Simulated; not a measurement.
Start from PbI2 in the CdI2 type structure (space group P-3m1, No. 164; a = 4.5593 Å, c = 6.9727 Å). Axes: x lies along a and z along c of the hexagonal cell.

It is then changed as follows: the symmetric strain tensor [0.0107 -0.0006 0.0159; -0.0006 0.0149 -0.0072; 0.0159 -0.0072 -0.0188], atoms relaxed at fixed cell.

Levels (PAW, earlier PAW set): PBE-D3(BJ) (420 eV, scalar-relativistic without spin-orbit coupling); r2SCAN (500 eV, scalar-relativistic without spin-orbit coupling); HSE06 (420 eV, scalar-relativistic without spin-orbit coupling); PBE+SOC (420 eV, spin-orbit coupling included).

One geometry, relaxed with PBE-D3(BJ), under each level:

| level | band gap | lowest conduction level above the VBM at special points | electron mass |
|---|---|---|---|
| PBE-D3(BJ) | 2.15 eV | X 2.15 eV; Γ 2.43 eV; Z 2.77 eV; T₂ 2.82 eV | 1.1 mₑ along k, 0.24 mₑ across (at X) |
| r2SCAN | 2.53 eV | X 2.53 eV; Γ 2.78 eV; Z 3.16 eV; T₂ 3.20 eV | – |
| HSE06 | ___ | ___ | – |
| PBE+SOC | 1.36 eV | X 1.36 eV; Γ 1.57 eV; Z 2.25 eV; T₂ 2.29 eV | 1.4 mₑ along k, 0.20 mₑ across (at X) |

Task: Give the withheld HSE06 results.

Result: 
- HSE06, band gap: 2.85 eV
- HSE06, lowest conduction level above the VBM at special points: X 2.85 eV; Γ 3.12 eV; Z 3.50 eV

Single points use the geometry relaxed with PBE-D3(BJ). HSE06 gaps are upper bounds (no full band path). The spin-orbit shifts are approximate. Spin-orbit coupling, missing from the scalar runs, can matter with I and Pb. Masses are band curvatures over ±0.01 Å⁻¹ around the edge. Along k means along the line from Γ to the band edge. No phonon test of stability was made. Labels are those of the standard path for the cell's own space group.
